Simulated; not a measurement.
Reference: SiC (P6_3mc), r2SCAN with spin-orbit coupling, rigid bands (plane waves, PAW); axes and stresses refer to this cell.

```
CSi
1.0
    3.07597     0.00000     0.00000
   -1.53798     2.66386     0.00000
    0.00000     0.00000     5.04775
Si C
2 2
Direct
  0.33333   0.66667   0.99959
  0.66667   0.33333   0.49959
  0.33333   0.66667   0.37541
  0.66667   0.33333   0.87541
```

- electron conductivity mass = 0.36 mₑ
- electron mass along z = 0.26 mₑ
- electron mass along x = 0.43 mₑ

```csv
Change,electron conductivity mass,electron mass along z,electron mass along x
biaxial stress in the c plane of -5 GPa (compression positive),…,0.26 mₑ,…
biaxial stress in the c plane of 15 GPa (compression positive),0.35 mₑ,0.26 mₑ,…
hydrostatic pressure of -10 GPa (compression positive),0.36 mₑ,0.27 mₑ,0.45 mₑ
hydrostatic pressure of 20 GPa (compression positive),0.34 mₑ,0.25 mₑ,0.42 mₑ
hydrostatic pressure of 30 GPa (compression positive),0.34 mₑ,0.25 mₑ,0.41 mₑ
uniaxial stress along c of -20 GPa (compression positive),0.37 mₑ,…,0.44 mₑ
```

### Question
Fill in the missing entries.

### Answer

- biaxial stress in the c plane of -5 GPa (compression positive), electron conductivity mass: 0.36 mₑ
- biaxial stress in the c plane of -5 GPa (compression positive), electron mass along x: 0.44 mₑ
- biaxial stress in the c plane of 15 GPa (compression positive), electron mass along x: 0.42 mₑ
- uniaxial stress along c of -20 GPa (compression positive), electron mass along z: 0.28 mₑ

Masses are for dilute carriers at 300 K, harmonic means over directions unless an axis is named. Stresses and pressures are the targets of the relaxation.  The structure type is held under load, also where the real crystal would transform.
